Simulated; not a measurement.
**Ta4GaSe8: biaxial strain +1.20 %, plane normal [001], relaxed out of plane**

The reference is Ta4GaSe8 (space group F-43m, No. 216; a = 10.337 Å). Axes: x, y, z lie along the cube axes.

One thing is altered: tensile biaxial strain of 1.20 % in the plane normal to [001], as in epitaxy on a mismatched substrate; the out-of-plane cell vector and the atoms relax.

Calculations: plane-wave PAW DFT at the PBEsol level (unnamed code 420 eV), no spin-orbit coupling. Γ-centred 7×7×7 mesh, Fermi–Dirac width 0.05 eV.

The volume per atom rises by 0.27 Å³ (21.24 Å³ → 21.51 Å³) and the space group becomes I-4m2 (No. 119) (base: F-43m (No. 216)). The energy increases by 2.4 meV/atom and the band gap stays zero. The out-of-plane strain is -1.13 % (rough).

Without a gap, meshes like the base's 7×7×7 leave anisotropic stresses uncertain by several tenths of a GPa, and small strain energies with them. Whether these cells are dynamically stable was not tested. The final runs are not spin-polarised. With an odd number of electrons per cell, such a run can only give a metal, so the zero gap follows from the method: real Ta4GaSe8 (GaTa4Se8) is a narrow-gap Mott insulator at ambient pressure.
